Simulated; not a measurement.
Candidates (primitive cells; geometry: cell and atoms relaxed with r2SCAN):
A. ZnTe (F-43m), a = b = c = 4.324 Å, α = β = γ = 60.00°
B. GeTe (R3m), a = 4.413 Å, b = 4.413 Å, c = 4.413 Å, α = 56.65°, β = 56.65°, γ = 56.65°
C. AlSb (F-43m), a = b = c = 4.368 Å, α = β = γ = 60.00°

Problem. Put the candidates in order of electron conductivity mass, highest first, for r2SCAN with spin-orbit coupling, rigid bands.

Solution. C (0.35 mₑ), B (0.198 mₑ), A (0.117 mₑ)

Masses are for dilute carriers at 300 K, harmonic means over directions unless an axis is named.
